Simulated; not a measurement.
# Pressure series in MoGe2

Base system: MoGe2 (space group I4/mmm, No. 139; a cell from a computed database, its experimental status unchecked).

```
CELL_PARAMETERS angstrom
     -1.66828     1.66828     4.14439
      1.66828    -1.66828     4.14439
      1.66828     1.66828    -4.14439
ATOMIC_POSITIONS crystal
  Ge 0.66172 0.66172 0.00000
  Ge 0.33828 0.33828 0.00000
  Mo 0.00000 0.00000 0.00000
```

Cell and atoms are relaxed at each pressure.

All numbers come from PBE/PAW, scalar-relativistic without spin-orbit coupling, earlier PAW set.

| variant | c/a ratio | volume per atom |
|---|---|---|
| base | 2.484 | 15.38 Å³ |
| pressure −2 GPa | 2.484 | 15.58 Å³ |
| pressure −1 GPa | 2.484 | 15.48 Å³ |
| pressure 1.8 GPa | 2.484 | 15.21 Å³ |
| pressure 4.2 GPa | 2.484 | 15.01 Å³ |
| pressure 9 GPa | 2.485 | 14.63 Å³ |
| pressure 18 GPa | 2.487 | 14.05 Å³ |
| pressure 30 GPa | 2.490 | 13.43 Å³ |
| pressure 45 GPa | 2.494 | 12.82 Å³ |
| pressure 60 GPa | 2.499 | 12.32 Å³ |

Load acts through the strain it causes; cell and atoms are relaxed under it. Stability against distortions was not tested. Competing high-pressure phases were not computed. The final runs are not spin-polarised.
